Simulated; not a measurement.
Take SnSe2 in the CdI2 type structure (space group P-3m1, No. 164; a = 3.8403 Å, c = 6.0040 Å; layered, stacked along the Cartesian z axis) as the base. Axes: x lies along a and z along c of the hexagonal cell.

Method: Kohn–Sham DFT with the PBE-D3(BJ) functional, run with PAW and 420 eV plane waves, spin-orbit coupling left out, earlier PAW set.

Base values:

- Shortest interatomic distance: 273.0 pm
- Smallest direct gap: 0.82 eV

Now apply this change: uniaxial stress, 1 GPa tension along x, with the cell and atoms free to relax against it.

Task: Estimate the effect on the shortest interatomic distance.

Result: The shortest interatomic distance falls by 0.5 pm to 272.5 pm.

Task: Estimate the effect on the smallest direct gap.

Result: The smallest direct gap falls by 0.113 eV, from 0.82 eV to 0.70 eV.

Load acts through the strain it causes; cell and atoms are relaxed under it. Beyond what the load breaks, stability against distortions was not tested.
